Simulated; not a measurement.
The reference is TaN (space group P6/mmm, No. 191).

```yaml
crystal:
  lattice:
    - [5.20166, 0.00000, 0.00000]
    - [-2.60083, 4.50477, 0.00000]
    - [0.00000, 0.00000, 2.90614]
  atoms:
    - { symbol: Ta, position: [0.00000, 0.00000, 0.00000] }
    - { symbol: Ta, position: [0.33333, 0.66667, 0.50000] }
    - { symbol: Ta, position: [0.66667, 0.33333, 0.50000] }
    - { symbol: N, position: [0.50000, 0.00000, 0.00000] }
    - { symbol: N, position: [0.50000, 0.50000, 0.00000] }
    - { symbol: N, position: [0.00000, 0.50000, 0.00000] }
```

Method: plane-wave PAW DFT at the PBEsol level (unnamed code 420 eV), no spin-orbit coupling.

Base values:

The pressure is 0.0 GPa. The band gap is zero.

Modification: every lattice vector is stretched by 1.03 %, with the P6/mmm symmetry kept, which fixes every atom's fractional position.

Question: What happens to the energy relative to the base?

Answer: The energy increases by 11 meV/atom.

Question: What does the calculation give for the pressure after the change?

Answer: The pressure (mean of the normal stresses, compression positive) goes from zero to -9.3 GPa.

Question: Estimate the effect on the band gap.

Answer: The band gap is still zero.

The base cell is relaxed; only the changed cell carries an imposed strain. No phonon test of stability was made. All final runs are without spin polarisation. This is not the structure that TaN has at room temperature and ambient pressure.
